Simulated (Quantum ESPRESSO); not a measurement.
Output of a Quantum ESPRESSO run (abridged):

```
     Message from routine setup:
     using ibrav=0 with symmetry is DISCOURAGED, use correct ibrav instead
     G-vector sticks info
     --------------------
     sticks:   dense  smooth     PW     G-vecs:    dense   smooth      PW
     Sum         595     301     91                19303     6779    1237

     bravais-lattice index     =            0
     lattice parameter (alat)  =       5.2257  a.u.
     unit-cell volume          =     199.9307 (a.u.)^3
     number of atoms/cell      =            2
     number of atomic types    =            1
     number of electrons       =        30.00
     number of Kohn-Sham states=           19
     kinetic-energy cutoff     =      40.0000  Ry
     charge density cutoff     =     320.0000  Ry
     scf convergence threshold =      1.0E-11
     mixing beta               =       0.7000
     number of iterations used =            8  plain     mixing
     Exchange-correlation= SLA  PZ   NOGX NOGC
                           (   1   1   0   0   0   0   0)

     crystal axes: (cart. coord. in units of alat)
               a(1) = (   1.000000   0.000000   0.000000 )
               a(2) = (  -0.500000   0.866026   0.000000 )
               a(3) = (   0.000000   0.000000   1.617732 )

     reciprocal axes: (cart. coord. in units 2 pi/alat)
               b(1) = (  1.000000  0.577350 -0.000000 )
               b(2) = (  0.000000  1.154700  0.000000 )
               b(3) = (  0.000000 -0.000000  0.618149 )

     ./re_lda_v1.2.uspp.F.UPF
     Pseudo is Ultrasoft + core correction, Zval = 15.0
     Using radial grid of  981 points,  8 beta functions with:
     Q(r) pseudized with  8 coefficients,  rinner =    1.150   1.150   1.150
                                                       1.150   1.150   1.150
                                                       1.150

     atomic species   valence    mass     pseudopotential
     Re               15.00   186.20700     Re( 1.00)

      2 Sym. Ops., with inversion, found

   Cartesian axes

     site n.     atom                  positions (alat units)
         1        Re     tau(   1) = (  -0.0171080   0.5778780   0.4223495  )
         2        Re     tau(   2) = (   0.5171080   0.2881475   1.1953829  )

   Crystallographic axes

     site n.     atom                  positions (cryst. coord.)
         1        Re     tau(   1) = (  0.3165300  0.6672760  0.2610750  )
         2        Re     tau(   2) = (  0.6834700  0.3327240  0.7389250  )

     number of k points=   436  Fermi-Dirac smearing, width (Ry)=  0.0073
                       cart. coord. in units 2pi/alat
        k(    1) = (   0.0000000   0.0000000   0.0000000), wk =   0.0023148
        k(    2) = (   0.0000000   0.0000000   0.1030249), wk =   0.0046296
        k(    3) = (   0.0000000   0.0000000   0.2060497), wk =   0.0046296
   [... 433 lines left out ...]

     Dense  grid:    19303 G-vectors     FFT dimensions: (  30,  30,  50)

     Smooth grid:     6779 G-vectors     FFT dimensions: (  24,  24,  36)

     Initial potential from superposition of free atoms

     starting charge      28.9999, renormalised to      30.0000

     negative rho (up, down):  2.677E-01 0.000E+00

     Self-consistent Calculation

     iteration #  1     ecut=    40.00 Ry     beta= 0.70
     Davidson diagonalization with overlap

---- Real-time Memory Report at c_bands before calling an iterative solver
           215 MiB given to the printing process from OS
           131 MiB allocation reported by mallinfo(arena+hblkhd)
------------------
     ethr =  1.00E-02,  avg # of iterations =  2.0

     negative rho (up, down):  2.766E-01 0.000E+00

     total energy              =    -381.35514674 Ry
     estimated scf accuracy    <       0.35540521 Ry

     iteration #  2     ecut=    40.00 Ry     beta= 0.70
     Davidson diagonalization with overlap

---- Real-time Memory Report at c_bands before calling an iterative solver
           330 MiB given to the printing process from OS
           140 MiB allocation reported by mallinfo(arena+hblkhd)
------------------
     ethr =  1.18E-03,  avg # of iterations =  2.0

     negative rho (up, down):  2.726E-01 0.000E+00

     total energy              =    -381.44919390 Ry
     estimated scf accuracy    <       0.01549880 Ry

     iteration #  3     ecut=    40.00 Ry     beta= 0.70
     Davidson diagonalization with overlap

---- Real-time Memory Report at c_bands before calling an iterative solver
           330 MiB given to the printing process from OS
           140 MiB allocation reported by mallinfo(arena+hblkhd)
------------------
     ethr =  5.17E-05,  avg # of iterations =  2.3

     negative rho (up, down):  2.721E-01 0.000E+00

     total energy              =    -381.45210522 Ry
     estimated scf accuracy    <       0.00119212 Ry

   [... 6 blocks of this kind left out ...]

     iteration # 10     ecut=    40.00 Ry     beta= 0.70
     Davidson diagonalization with overlap

---- Real-time Memory Report at c_bands before calling an iterative solver
           330 MiB given to the printing process from OS
           141 MiB allocation reported by mallinfo(arena+hblkhd)
------------------
     ethr =  2.37E-13,  avg # of iterations =  2.3

     negative rho (up, down):  2.713E-01 0.000E+00

     total energy              =    -381.45251560 Ry
     estimated scf accuracy    <          1.4E-11 Ry

     iteration # 11     ecut=    40.00 Ry     beta= 0.70
     Davidson diagonalization with overlap

---- Real-time Memory Report at c_bands before calling an iterative solver
           331 MiB given to the printing process from OS
           141 MiB allocation reported by mallinfo(arena+hblkhd)
------------------
     ethr =  1.00E-13,  avg # of iterations =  2.0

     negative rho (up, down):  2.713E-01 0.000E+00

     End of self-consistent calculation

          k = 0.0000 0.0000 0.0000 (   845 PWs)   bands (ev):

   -56.0448 -55.9167 -18.4773 -17.4497 -17.4144 -17.2787 -17.2315 -17.2072
    14.0250  17.2277  22.1145  22.1435  22.3000  22.9274  23.0941  23.8424
    24.4106  24.5965  26.7758

     occupation numbers
     1.0000   1.0000   1.0000   1.0000   1.0000   1.0000   1.0000   1.0000
     1.0000   1.0000   1.0000   1.0000   1.0000   0.9998   0.9992   0.4126
     0.0024   0.0004   0.0000

          k = 0.0000 0.0000 0.1030 (   857 PWs)   bands (ev):

   -56.0375 -55.9241 -18.4032 -17.4377 -17.4072 -17.3048 -17.2800 -17.2372
    14.3514  17.2361  21.9100  22.0392  22.1554  22.7427  22.9429  23.7497
    24.2173  24.8071  26.8805

     occupation numbers
     1.0000   1.0000   1.0000   1.0000   1.0000   1.0000   1.0000   1.0000
     1.0000   1.0000   1.0000   1.0000   1.0000   1.0000   0.9998   0.6397
     0.0163   0.0000   0.0000

   [... blocks of all other k-points left out ...]

     the Fermi energy is    23.8071 ev

!    total energy              =    -381.45251560 Ry
     estimated scf accuracy    <          1.2E-13 Ry
     smearing contrib. (-TS)   =      -0.00377519 Ry
     internal energy E=F+TS    =    -381.44874041 Ry

     The total energy is F=E-TS. E is the sum of the following terms:
     one-electron contribution =     -34.62910416 Ry
     hartree contribution      =      37.55802739 Ry
     xc contribution           =    -104.81370560 Ry
     ewald contribution        =    -279.56395804 Ry

     convergence has been achieved in  11 iterations

     negative rho (up, down):  2.713E-01 0.000E+00

     Forces acting on atoms (cartesian axes, Ry/au):

     atom    1 type  1   force =     0.01737620   -0.00019739   -0.01801101
     atom    2 type  1   force =    -0.01737620    0.00019739    0.01801101

     Total force =     0.035394     Total SCF correction =     0.000003

     negative rho (up, down):  2.713E-01 0.000E+00
          total   stress  (Ry/bohr**3)                   (kbar)     P=     -108.05
  -0.00076521   0.00009258  -0.00014438         -112.57       13.62      -21.24
   0.00009258  -0.00071843   0.00000110           13.62     -105.68        0.16
  -0.00014438   0.00000110  -0.00071995          -21.24        0.16     -105.91

   JOB DONE.
```

Problem. Write an input that gives this output.

Solution. Other spellings and defaults could give the same log, and not every line can be read from it. The input that was run (DFT, LDA (PZ), plane waves, GBRV 1.5 ultrasoft (LDA) pseudopotentials):

```fortran
&CONTROL
 calculation = 'scf'
 prefix = 'Re'
 outdir = './tmp'
 pseudo_dir = './'
 verbosity = 'high'
 tprnfor = .true.
 tstress = .true.
/
&SYSTEM
 ibrav = 0
 nat = 2
 ntyp = 1
 ecutwfc = 40
 ecutrho = 320
 occupations = 'smearing'
 smearing = 'fd'
 degauss = 0.0073499
/
&ELECTRONS
 conv_thr = 1.0e-11
/
ATOMIC_SPECIES
Re   186.2070  re_lda_v1.2.uspp.F.UPF
ATOMIC_POSITIONS {crystal}
Re    0.31653000    0.66727600    0.26107500
Re    0.68347000    0.33272400    0.73892500
K_POINTS {automatic}
12 12 6  0 0 0
CELL_PARAMETERS {angstrom}
   2.76534000     0.00000000     0.00000000
  -1.38267000     2.39485500     0.00000000
   0.00000000     0.00000000     4.47358000
```

The starting cell comes from a database of computed structures (which also holds hypothetical and non-ambient phases and stackings), without a prior relaxation at this level. Its atoms were displaced at random from the sites of space group no. 194. Spin polarisation is off. With a pressure of about -11 GPa the cell is away from its equilibrium volume at this level.
